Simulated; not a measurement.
**TiSi (model structure, started from the rocksalt type, Fm-3m, No. 225, 2 atoms in the cell): properties by level of theory**

```csv
level (code),equilibrium lattice constant a (Å),formation enthalpy (eV/atom)
PBE,___,___
PBEsol,___,-0.490
PBE-D3(BJ),___,-0.487
r²SCAN,5.089,___
```

**Question.** Some entries are withheld; supply them.

**Answer.** 
- PBE, equilibrium lattice constant a (Å): 5.093
- PBE, formation enthalpy (eV/atom): -0.443
- PBEsol, equilibrium lattice constant a (Å): 5.037
- PBE-D3(BJ), equilibrium lattice constant a (Å): 5.021
- r²SCAN, formation enthalpy (eV/atom): -0.465

The program's density-functional and Hartree–Fock values are scalar-relativistic unless marked +SOC, with PAW data made under PBE.

The crystal itself was run without spin with PBE, PBEsol, PBE-D3(BJ), r²SCAN; a magnetic state was not tried in these runs.

The computed numbers hold no vibrational or temperature effects.

A model structure was made by putting elements into a prototype or built by hand; it is no filed structure, need not be a known phase, and can be a saddle point held by its symmetry.
